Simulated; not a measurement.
System: TlF (Pbcm, No. 57). Method: r²SCAN (plane waves, PAW).

Run with plane-wave cutoff 560 eV, 8×6×6 k mesh (along the axes of the cell as run), Fermi–Dirac smearing 0.01 eV, scalar-relativistic PAW data made under PBE.

Cell (measured lattice):

```yaml
crystal:
  lattice:
    - [5.18300, 0.00000, 0.00000]
    - [0.00000, 5.48860, 0.00000]
    - [0.00000, 0.00000, 6.09556]
  atoms:
    - { symbol: Tl, position: [0.25000, 0.50960, 0.25500] }
    - { symbol: Tl, position: [0.75000, 0.99040, 0.25500] }
    - { symbol: Tl, position: [0.25000, 0.00960, 0.74500] }
    - { symbol: Tl, position: [0.75000, 0.49040, 0.74500] }
    - { symbol: F, position: [0.25000, 0.56280, 0.85930] }
    - { symbol: F, position: [0.75000, 0.93720, 0.85930] }
    - { symbol: F, position: [0.25000, 0.06280, 0.14070] }
    - { symbol: F, position: [0.75000, 0.43720, 0.14070] }
```

Q: Estimate the band gap, smallest direct gap on the k points sampled and Γ–Γ gap that the calculation returns.

A: 
* **band gap**: 3.33 eV
* **smallest direct gap on the k points sampled**: 3.44 eV
* **Γ–Γ gap**: 4.70 eV

Note: cell and atoms aren't relaxed at this level (largest force component 0.03 eV/Å, pressure -0.2 GPa).

Spin–orbit coupling is not included; with these elements it can move the gap by several tenths of an eV or more.

The computed numbers hold no vibrational or temperature effects.

Cost on a shared machine: very roughly 100 core-seconds.
